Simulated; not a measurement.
Results of r²SCAN+rVV10 (PAW) for ZrO2 (Pca2₁, No. 29).

Run with plane-wave cutoff 560 eV, 6×8×8 k mesh (along the axes of the cell as run), Fermi–Dirac smearing 0.01 eV, scalar-relativistic PAW data made under PBE.

Computed at the level's own relaxed cell.

Problem. What does this level give for the band gap, smallest direct gap on the k points sampled and direct gap at Γ?

Solution. 
* **band gap**: 4.40 eV
* **smallest direct gap on the k points sampled**: 4.51 eV
* **direct gap at Γ**: 4.94 eV

Spin–orbit coupling is not included.

It cost roughly 9 core-minutes of CPU time.
